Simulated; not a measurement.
A junction of SrTiO3 and BaTiO3 (cubic perovskite type) with the (001) plane, the lattice of BaTiO3, an extra in-plane strain of -2 %, plain interfaces has a valence offset of -0.03 eV and a conduction offset of -0.13 eV (BaTiO3 less SrTiO3; cell of 4/4 layers).

Plane-wave PAW runs of the program at 420 eV without spin–orbit coupling: superlattices relaxed at PBE give the line-up of the potential, and HSE06 the edges of the strained bulks, on coarser meshes and at the points of PBE's edges. Conduction edges are the lowest valleys, and lattices are PBE's, which mostly lie over measured ones. Materials are held in the type named, stable or not, and perovskites are cubic and untilted by symmetry.

The pair is picked from cases where an offset moves by 0.05 eV or more; larger jumps than 0.2 eV per 1 % of strain, or 0.6 eV, are left out as doubtful line-ups.

How do they change on going to an extra in-plane strain of +1 %, all else kept?

The valence offset moves by -0.07 eV to -0.10 eV, and the conduction offset stays within 0.05 eV, at -0.12 eV.
